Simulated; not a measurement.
## Cd vacancy + Cl on the Te site (V_Cd+Cl_Te) (zinc-blende CdTe host)

Level of theory: PBE, PAW (plane waves to 420 eV). A supercell of 64 sites (2×2×2 repeats of a cell of 8 atoms) was used; the energies come from a 2×2×2 shifted sampling of its zone. Sites at the start: the Cd site; Te 2.87 Å away. Energies of charged states are corrected for periodic images (point charge plus alignment at distant sites). Dielectric constants: PBE linear response of the host. Host gap at this level: 0.58 eV. Finite-size and sampling errors can reach tenths of an eV here. Levels are measured in PBE's own, too narrow, gap. Spin–orbit coupling is left out, which matters for these heavy elements. Each state is the lowest found from its start.

The name describes the start; the neighbours show where the atoms ended.

```json
[
 {"charge": "−1", "moment (μB)": "0.0", "largest move off a lattice site (Å)": "0.52", "neighbours of the last Cl atom of the defect at the end (Å)": "Cd 2.77, Cd 2.80, Cd 2.81", "image correction with alignment (eV)": "0.39", "above the lowest spin state (eV)": "0.00"},
 {"charge": "−1", "moment (μB)": "not spin-polarised", "largest move off a lattice site (Å)": "0.52", "neighbours of the last Cl atom of the defect at the end (Å)": "Cd 2.77, Cd 2.80, Cd 2.81", "image correction with alignment (eV)": "0.39", "above the lowest spin state (eV)": "0.00"}
]
```

Starting moments that weren't kept: charge −1 began with 2 μB and ended with 0.0.

No usable result was obtained for charge +1, 0.

All states together cost very roughly 4 core-hours.
